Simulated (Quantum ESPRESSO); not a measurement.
# Quantum ESPRESSO run on MoP2O8 (P2_12_12, 22 atoms in the cell): self-consistent single point

Method of the run: LDA (PZ), GBRV 1.5 ultrasoft (LDA) pseudopotentials (plane waves; Quantum ESPRESSO 7.5).

Input:

```fortran
&CONTROL
 calculation = 'scf',
 prefix = 'mo(po4)2',
 outdir = './work',
 pseudo_dir = './',
 tprnfor = .true.,
 tstress = .true.,
/
&SYSTEM
 ibrav = 0,
 nat = 22,
 ntyp = 3,
 ecutwfc = 40,
 ecutrho = 320,
 occupations = 'fixed',
 nbnd = 74,
/
&ELECTRONS
 conv_thr = 1.0d-10,
 mixing_beta = 0.7,
/
ATOMIC_SPECIES
Mo    95.9500  mo_lda_v1.uspp.F.UPF
P     30.9738  p_lda_v1.5.uspp.F.UPF
O     15.9990  o_lda_v1.2.uspp.F.UPF
ATOMIC_POSITIONS {angstrom}
Mo    2.44651500    3.67168000    6.04355255
Mo    0.00000000    0.00000000    1.65288745
P     1.25413252    2.85061892    2.77017965
P     3.63889748    4.49274108    2.77017965
P     3.70064752    0.82106108    4.92626035
P     1.19238248    6.52229892    4.92626035
O     1.36314923    2.79510312    4.24481755
O     3.52988077    4.54825688    4.24481755
O     3.80966423    0.87657688    3.45162245
O     1.08336577    6.46678312    3.45162245
O     1.40043412    2.86772895    7.06964193
O     3.49259588    4.47563105    7.06964193
O     3.84694912    0.80395105    0.62679807
O     1.04608088    6.53940895    0.62679807
O     1.22771016    5.21209663    5.64572356
O     3.66531984    2.13126337    5.64572356
O     3.67422516    5.80294337    2.05071644
O     1.21880484    1.54041663    2.05071644
O     2.44651500    3.67168000    2.12975888
O     0.00000000    0.00000000    5.56668112
O     2.44651500    0.00000000    5.41390679
O     0.00000000    3.67168000    2.28253321
K_POINTS {automatic}
5 3 3  0 0 0
CELL_PARAMETERS {angstrom}
   4.89303000     0.00000000     0.00000000
   0.00000000     7.34336000     0.00000000
   0.00000000     0.00000000     7.69644000
```

Output, abridged:

```
     Message from routine setup:
     using ibrav=0 with symmetry is DISCOURAGED, use correct ibrav instead
     G-vector sticks info
     --------------------
     sticks:   dense  smooth     PW     G-vecs:    dense   smooth      PW
     Sum        3279    1631    451               180437    63841    9389

     bravais-lattice index     =            0
     lattice parameter (alat)  =       9.2465  a.u.
     unit-cell volume          =    1866.2043 (a.u.)^3
     number of atoms/cell      =           22
     number of atomic types    =            3
     number of electrons       =       144.00
     number of Kohn-Sham states=           74
     kinetic-energy cutoff     =      40.0000  Ry
     charge density cutoff     =     320.0000  Ry
     scf convergence threshold =      1.0E-10
     mixing beta               =       0.7000
     number of iterations used =            8  plain     mixing
     Exchange-correlation= SLA  PZ   NOGX NOGC
                           (   1   1   0   0   0   0   0)

     crystal axes: (cart. coord. in units of alat)
               a(1) = (   1.000000   0.000000   0.000000 )
               a(2) = (   0.000000   1.500780   0.000000 )
               a(3) = (   0.000000   0.000000   1.572939 )

     reciprocal axes: (cart. coord. in units 2 pi/alat)
               b(1) = (  1.000000  0.000000  0.000000 )
               b(2) = (  0.000000  0.666320  0.000000 )
               b(3) = (  0.000000  0.000000  0.635752 )

     ./mo_lda_v1.uspp.F.UPF
     Pseudo is Ultrasoft + core correction, Zval = 14.0
     Using radial grid of  889 points,  6 beta functions with:
     Q(r) pseudized with  6 coefficients,  rinner =    1.000   1.000   1.000
                                                       1.000   1.000

     ./p_lda_v1.5.uspp.F.UPF
     Pseudo is Ultrasoft + core correction, Zval =  5.0
     Using radial grid of  903 points,  6 beta functions with:
   [... lines left out ...]

     number of k points=    12
                       cart. coord. in units 2pi/alat
        k(    1) = (   0.0000000   0.0000000   0.0000000), wk =   0.0444444
        k(    2) = (   0.0000000   0.0000000   0.2119175), wk =   0.0888889
        k(    3) = (   0.0000000   0.2221068   0.0000000), wk =   0.0888889
        k(    4) = (   0.0000000   0.2221068   0.2119175), wk =   0.1777778
        k(    5) = (   0.2000000   0.0000000   0.0000000), wk =   0.0888889
        k(    6) = (   0.2000000   0.0000000   0.2119175), wk =   0.1777778
        k(    7) = (   0.2000000   0.2221068   0.0000000), wk =   0.1777778
        k(    8) = (   0.2000000   0.2221068   0.2119175), wk =   0.3555556
        k(    9) = (   0.4000000   0.0000000   0.0000000), wk =   0.0888889
        k(   10) = (   0.4000000   0.0000000   0.2119175), wk =   0.1777778
        k(   11) = (   0.4000000   0.2221068   0.0000000), wk =   0.1777778
        k(   12) = (   0.4000000   0.2221068   0.2119175), wk =   0.3555556

     Dense  grid:   180437 G-vectors     FFT dimensions: (  54,  80,  90)

     Smooth grid:    63841 G-vectors     FFT dimensions: (  40,  60,  60)

     Initial potential from superposition of free atoms

     starting charge     143.9977, renormalised to     144.0000
     Self-consistent Calculation

     iteration #  1     ecut=    40.00 Ry     beta= 0.70
     Davidson diagonalization with overlap
     ethr =  1.00E-02,  avg # of iterations =  2.0

     negative rho (up, down):  1.505E-03 0.000E+00

     total energy              =    -854.97829205 Ry
     estimated scf accuracy    <       7.16853323 Ry

     iteration #  2     ecut=    40.00 Ry     beta= 0.70
     Davidson diagonalization with overlap
     ethr =  4.98E-03,  avg # of iterations =  5.0

     negative rho (up, down):  4.146E-06 0.000E+00

     total energy              =    -851.56603860 Ry
     estimated scf accuracy    <      43.34113309 Ry

     iteration #  3     ecut=    40.00 Ry     beta= 0.70
     Davidson diagonalization with overlap
     ethr =  4.98E-03,  avg # of iterations =  5.0

     negative rho (up, down):  1.664E-04 0.000E+00

     total energy              =    -858.30385540 Ry
     estimated scf accuracy    <       4.27632941 Ry

   [... 11 blocks of this kind left out ...]

     iteration # 15     ecut=    40.00 Ry     beta= 0.70
     Davidson diagonalization with overlap
     ethr =  6.53E-12,  avg # of iterations =  2.8

     negative rho (up, down):  6.427E-04 0.000E+00

     total energy              =    -858.78276261 Ry
     estimated scf accuracy    <          1.4E-09 Ry

     iteration # 16     ecut=    40.00 Ry     beta= 0.70
     Davidson diagonalization with overlap
     ethr =  9.78E-13,  avg # of iterations =  4.4

     negative rho (up, down):  6.427E-04 0.000E+00
     End of self-consistent calculation

          k = 0.0000 0.0000 0.0000 (  8021 PWs)   bands (ev):

   -57.0359 -57.0358 -31.5853 -31.5852 -31.3789 -31.3786 -31.1803 -31.1802
   -18.3876 -18.2835 -15.8911 -15.7588 -15.7510 -15.7254 -14.8743 -14.6999
   -14.3337 -14.1954 -14.0235 -13.9838 -11.7342 -11.6510 -11.5323 -11.4972
    -8.1276  -8.0850  -4.5658  -4.4550  -3.7000  -3.6004  -2.6969  -2.6087
    -2.4734  -2.3242  -1.7889  -1.5123  -1.2949  -0.7872  -0.5471  -0.5299
    -0.2429  -0.2300  -0.1540  -0.0409  -0.0309  -0.0029   0.2788   0.3958
     0.8184   0.8968   0.9613   1.2568   1.2981   1.4328   1.7282   1.8463
     1.9416   2.0435   2.1269   2.1514   2.3190   2.3443   2.5902   2.6426
     2.7416   2.8327   2.8345   2.8751   2.9866   3.0493   3.4931   3.5720
     7.4013   7.4213

          k = 0.0000 0.0000 0.2119 (  7965 PWs)   bands (ev):

   -57.0358 -57.0358 -31.5853 -31.5852 -31.3788 -31.3787 -31.1802 -31.1802
   -18.3859 -18.2838 -15.8917 -15.7585 -15.7510 -15.7273 -14.8747 -14.7013
   -14.3409 -14.1986 -14.0209 -13.9792 -11.7170 -11.6489 -11.5382 -11.4967
    -8.1304  -8.0895  -4.5646  -4.4556  -3.6979  -3.6320  -2.6772  -2.6439
    -2.4586  -2.4198  -1.7296  -1.4751  -1.3557  -0.8642  -0.5336  -0.4154
    -0.3201  -0.2153  -0.0557  -0.0143   0.0364   0.2335   0.3243   0.4059
     0.6543   0.8713   0.9382   1.2179   1.2243   1.4593   1.7501   1.8231
     2.0464   2.1096   2.1389   2.1459   2.3118   2.3309   2.5476   2.6041
     2.6111   2.6933   2.7782   2.8790   3.0296   3.0604   3.5235   3.5662
     7.3807   7.4405

   [... 10 blocks of this kind left out ...]

     highest occupied, lowest unoccupied level (ev):     3.5720    7.1814

!    total energy              =    -858.78276261 Ry
     estimated scf accuracy    <          7.1E-12 Ry

     The total energy is the sum of the following terms:
     one-electron contribution =    -443.13453469 Ry
     hartree contribution      =     286.70288382 Ry
     xc contribution           =    -178.13388587 Ry
     ewald contribution        =    -524.21722587 Ry

     convergence has been achieved in  16 iterations

   [... lines left out ...]
     atom   11 type  3   force =    -0.00961765   -0.00650572    0.00894725
     atom   12 type  3   force =     0.00961765    0.00650572    0.00894725
     atom   13 type  3   force =    -0.00961765    0.00650572   -0.00894725
     atom   14 type  3   force =     0.00961765   -0.00650572   -0.00894725
     atom   15 type  3   force =     0.00776717   -0.02217307    0.01074568
     atom   16 type  3   force =    -0.00776717    0.02217307    0.01074568
     atom   17 type  3   force =     0.00776717    0.02217307   -0.01074568
     atom   18 type  3   force =    -0.00776717   -0.02217307   -0.01074568
     atom   19 type  3   force =     0.00000000    0.00000000   -0.00811845
     atom   20 type  3   force =     0.00000000    0.00000000    0.00811845
     atom   21 type  3   force =     0.00000000    0.00000000    0.00544120
     atom   22 type  3   force =     0.00000000    0.00000000   -0.00544120

     Total force =     0.096037     Total SCF correction =     0.000008

     negative rho (up, down):  6.427E-04 0.000E+00
          total   stress  (Ry/bohr**3)                   (kbar)     P=       -6.08
  -0.00005931   0.00000000   0.00000000           -8.73        0.00        0.00
   0.00000000  -0.00005518   0.00000000            0.00       -8.12        0.00
   0.00000000   0.00000000  -0.00000940            0.00        0.00       -1.38

   JOB DONE.
```

The run converged in 16 iterations.

The starting cell comes from a database of computed structures (which also holds hypothetical and non-ambient phases and stackings), without a prior relaxation at this level. Forces in this geometry exceed 1 eV/Å.

Cost on one core of a shared machine: roughly 7 min.
